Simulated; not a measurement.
The parent structure is BN in the h-BN type structure (space group P6_3/mmc, No. 194; layered, stacked along the Cartesian z axis).

```yaml
crystal:
  lattice:
    - [2.50580, 0.00000, 0.00000]
    - [-1.25290, 2.17009, 0.00000]
    - [0.00000, 0.00000, 6.61621]
  atoms:
    - { symbol: B, position: [0.33333, 0.66667, 0.25000] }
    - { symbol: B, position: [0.66667, 0.33333, 0.75000] }
    - { symbol: N, position: [0.33333, 0.66667, 0.75000] }
    - { symbol: N, position: [0.66667, 0.33333, 0.25000] }
```

The values are results of DFT with PBE-D3(BJ), PAW potentials and a 420 eV plane-wave cutoff, scalar-relativistic without spin-orbit coupling, earlier PAW set, not measurements.

Before the change:

The shortest interatomic distance is 1.447 Å and the gap character comes out as indirect, k = (0.267, 1/3, 0) in the run's primitive reciprocal basis → M.

The change: a hydrostatic pressure of 60 GPa.

Estimate the effect on the shortest interatomic distance and gap character.

The shortest interatomic distance falls by 0.040 Å, from 1.447 Å to 1.407 Å; the gap character goes from indirect, k = (0.267, 1/3, 0) in the run's primitive reciprocal basis → M to indirect, k = (0.200, 0.200, 0) in the run's primitive reciprocal basis → L–M (38 % along).

At 60 GPa the ratio c/a lies over 15 % below the base's, so the cell there is far from its starting form. The band edges are located only to within the spacing of the 15 × 15 × 5 k-mesh and of the points along the band path. Load acts through the strain it causes; cell and atoms are relaxed under it. Whether these cells are dynamically stable was not tested. Competing high-pressure phases were not computed.
